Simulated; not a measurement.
```
CELL_PARAMETERS angstrom
      4.77322     4.77322     0.00000
     -4.77617     4.77617     0.00000
      0.00000     0.00000     6.23800
ATOMIC_POSITIONS crystal
  Zr 0.00000 0.00000 0.99899
  Ti 0.00000 0.00000 0.49898
  Zr 0.50000 0.50000 0.00101
  Ti 0.50000 0.50000 0.50102
  Ti 0.50000 0.00000 0.26022
  Zr 0.50000 0.00000 0.74922
  Zr 0.00000 0.50000 0.25078
  Ti 0.00000 0.50000 0.73978
  O  0.31009 0.00000 0.01542
  O  0.30220 0.00000 0.48469
  O  0.81009 0.50000 0.98458
  O  0.80220 0.50000 0.51531
  O  0.50000 0.30492 0.26540
  O  0.50000 0.30826 0.73583
  O  0.00000 0.80826 0.26417
  O  0.00000 0.80492 0.73460
  O  0.50000 0.69508 0.26540
  O  0.50000 0.69174 0.73583
  O  0.00000 0.19174 0.26417
  O  0.00000 0.19508 0.73460
  O  0.68991 0.00000 0.01542
  O  0.69780 0.00000 0.48469
  O  0.18991 0.50000 0.98458
  O  0.19780 0.50000 0.51531
```

Computed with PBE (plane waves to 420 eV, PAW). No spin–orbit coupling; the runs are not spin-polarised; PBE gaps are too small against experiment. Its k-point mesh 4×4×4, Fermi–Dirac width 0.01 eV.

Question: Give the composition and order of this alloy cell, and its volume, bond lengths and gap.

Answer: A 24-atom cell of (Ti,Zr)O2 started in the rutile structure, site fractions Ti 0.500, Zr 0.500, short-range order -1.00 among the nearest mixed sites of the first mixed sublattice (0 is random, a negative value favours unlike neighbours), space group Pmmn at the end, an ordered arrangement that its symmetry holds.
- volume per atom = 11.85 Å³
- O–Zr bonds (within 1.22 times the sum of covalent radii) = 2.102 Å on average, from 2.084 to 2.123 (24)
- O–Ti bonds (within 1.22 times the sum of covalent radii) = 1.993 Å on average, from 1.935 to 2.060 (24)
- PBE gap over the mesh and listed points off it = 2.32 eV
